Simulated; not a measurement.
Run on LaOF (P4/nmm, 6 atoms in the cell): relaxation of cell and atoms.

Level of theory: PBEsol, PAW files made with PBE (plane waves).

```
CELL_PARAMETERS angstrom
      3.97361     0.00000     0.00000
      0.00000     3.97361     0.00000
      0.00000     0.00000     5.67729
ATOMIC_POSITIONS crystal
  La 0.50000 0.00000 0.71571
  La 0.00000 0.50000 0.28429
  O  0.00000 0.00000 0.50000
  O  0.50000 0.50000 0.50000
  F  0.50000 0.50000 0.00000
  F  0.00000 0.00000 0.00000
```

Reference input (self-consistent single point, DFT, PBEsol, plane waves, PAW files made with PBE): basis.ecutwfc = 30.9 Ry; kpoints.mp_grid.grid = 8 8 5; hamiltonian.xc = pbesol; hamiltonian.pseudopotentials = {kind: paw} (an earlier, softer set of the program's PAW files); scf.occupations.method = fixed. This run's input differs from it in these lines:

```diff
@@ -21,2 +21,4 @@
   occupations: { method: fixed }
+relax:
+  cell: {}
 output:
```

Output (repeated stretches shortened):

```
   [... SCF lines of the steps left out ...]
relax step   1: F+E_penalty+E_count = -15058.03317631 eV  Δ(F+E_penalty+E_count) = +0.000e0 eV  max|allowed force component| = 5.351e-1 eV/Å  Δτ_max = 0.0000 Å  P = +7.250 GPa  Ω = 89.642 Å³  (12 SCF iters, dr2 threshold 1.00e-7 eV, accepted)
relax step   2: F+E_penalty+E_count = -15058.01959882 eV  Δ(F+E_penalty+E_count) = +1.358e-2 eV  max|allowed force component| = 5.946e-1 eV/Å  Δτ_max = 0.0113 Å  P = -5.986 GPa  Ω = 98.698 Å³  energy of the carried Pulay correction = -1.760e-2 eV  [...]
   [... lines left out ...]
relax step   8: F+E_penalty+E_count = -15058.13529882 eV  Δ(F+E_penalty+E_count) = +2.277e-4 eV  max|allowed force component| = 7.335e-4 eV/Å  Δτ_max = 0.0007 Å  P = +0.005 GPa  Ω = 94.321 Å³  energy of the carried Pulay correction = -3.923e-4 eV  [...]
relax step   9: F+E_penalty+E_count = -15058.13571605 eV  Δ(F+E_penalty+E_count) = -4.172e-4 eV  max|allowed force component| = 8.251e-4 eV/Å  Δτ_max = 0.0000 Å  P = +0.009 GPa  Ω = 94.321 Å³  stress off target by 9.81e-3 GPa  SCF on the basis [...]
basis re-selected at this cell: Δ(F+E_penalty+E_count) = -4.172e-4 eV, ΔP = +0.004 GPa vs the last step
the relaxation is at rest under the 16 symmetry operations that the run kept from its start: a minimum is not shown …
Free energy (F): -15058.135716 eV
Internal energy: -15058.135716 eV  (E = F + TS)
E sigma→0 (E₀):  -15058.135716 eV
Fermi energy:    8.179488 eV
--- Forces (eV/Å), atoms counted from 1 ---
  atom   1  La    -0.00000000     0.00000000    -0.00082512
  atom   2  La     0.00000000    -0.00000000     0.00082512
   [... lines left out ...]
  cell:  # Å, volume = 94.3211 Å³
   [... lines left out ...]
    - { symbol: La, position: [5.2169344049485914e-33, 0.5, 0.28388672424238004] }
    - { symbol: O, position: [1.169100735819476e-33, 1.4136494095246413e-35, 0.49999999999999994] }
    - { symbol: O, position: [0.5, 0.5, 0.49999999999999994] }
    - { symbol: F, position: [0.5, 0.5, -5.092578088350683e-20] }
    - { symbol: F, position: [-6.419167344593152e-33, -1.0097495782318867e-35, -5.092578088350684e-20] }
```

The run converged. 

Summary of the result:
| Property | Result |
|---|---|
| Free energy E − TS (on the zero of these files) | -15058.1357 eV |
| Top of the valence band (on the code's own zero) | 8.18 eV |
| Gap on the k-point mesh | 4.63 eV |
| Pressure | 0.01 GPa |
| Final cell | a = b = 4.040 Å, c = 5.778 Å, α = β = γ = 90.00° |
| Final volume per atom | 15.72 Å³ |
| Relaxation steps | 9 |

The starting cell comes from a database of computed structures (which also holds hypothetical and non-ambient phases and stackings), without a prior relaxation at this level. Its lattice was rescaled by a random factor within 2.5 % of one. The relaxation keeps the symmetry of its start, so its end need not be a minimum. The program's pressure includes its estimate of the finite-basis (Pulay) stress.

Cost on one core of a shared machine: roughly 2 min.

Keys are those of the program.
